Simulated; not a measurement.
wurtzite CdSe, (0001) cell, strained to CdSe -2.0% (held in plane at the lattice of CdSe strained by -2 %): strain -2.00 and -2.00 % in plane, +1.68 % along the normal after relaxing.

```
CELL_PARAMETERS angstrom
      4.29515     0.00000     0.00000
     -2.14757     3.71971     0.00000
      0.00000     0.00000     7.27503
ATOMIC_POSITIONS crystal
  Cd 0.33333 0.66667 0.00396
  Se 0.33333 0.66667 0.37204
  Cd 0.66667 0.33333 0.50396
  Se 0.66667 0.33333 0.87204
```

Levels used, each named beside its values: PBE (plane waves to 420 eV, PAW); r2SCAN (plane waves to 500 eV, PAW); PBE with spin-orbit coupling (plane waves to 420 eV, PAW); HSE06 (plane waves to 420 eV, PAW). Geometries and values that name no level are of the first. Values not marked SOC have no spin–orbit coupling; PBE gaps are too small against experiment. Its k-point mesh 9×9×4, Fermi–Dirac width 0.01 eV. HSE06 ran on meshes of its own (6×6×3); its edges and gaps are taken over the mesh and over extra points off it, mostly where PBE has its edges.

All levels ran on one geometry.

| level | mesh | gap (eV) | valence edge over the mean potential (eV) | conduction edge (eV) |
|---|---|---|---|---|
| PBE | 9×9×4 | 0.52 | 0.57 | 1.09 |
| r2SCAN | 9×9×4 | 1.00 | 0.27 | 1.27 |
| HSE06 | 6×6×3 | (withheld) | (withheld) | (withheld) |
| PBE+SOC | 9×9×4 | 0.40 | 0.69 | 1.09 |

Q: What belongs in the gaps?

A: 
- HSE06, gap (eV): 1.44
- HSE06, valence edge over the mean potential (eV): 0.00
- HSE06, conduction edge (eV): 1.43
